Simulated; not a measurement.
Start from YOF (space group P4/nmm, No. 129; a = 3.811 Å, c = 5.421 Å; a cell from a computed database, its experimental status unchecked).

One thing is altered: Te replaces 50.0 % of the O, ordered in a cell of 6 atoms (starting symmetry P-4m2) and fully relaxed.

The other end (x = 1) is YTeF (space group P4/nmm, No. 129; a hypothetical phase, not in the database extracts checked): 24.03 Å³/atom, gap zero; this end may not be an ambient phase.

Levels (PAW): PBEsol (420 eV, no spin-orbit coupling); PBEsol+SOC (420 eV, with spin-orbit coupling).

The geometry is relaxed with PBEsol.

| Quantity | Result |
|---|---|
| PBEsol band gap | 1.17 eV |
| PBEsol smallest direct gap | 1.47 eV |
| PBEsol width of the top valence band | 1.73 eV |
| PBEsol pressure | 0.01 GPa |

With PBEsol+SOC at the same geometry, the band gap falls by 0.07 eV to 1.10 eV; the smallest direct gap shrinks by 0.12 eV to 1.35 eV; the width of the top valence band rises by 0.06 eV, from 1.73 eV to 1.79 eV; the pressure is nearly the same (0.01 GPa against -0.01 GPa).

Single points use the geometry relaxed with PBEsol. Differences between runs with and without spin-orbit coupling are approximate. These are small ordered cells, not random alloys; other orderings at the same x differ. Spin-orbit coupling, missing from the scalar runs, can matter with Te. No phonon test of stability was made. The runs without spin-orbit coupling are not spin-polarised. A zero or small gap of YTeF can be the functional's error rather than a property of the material.
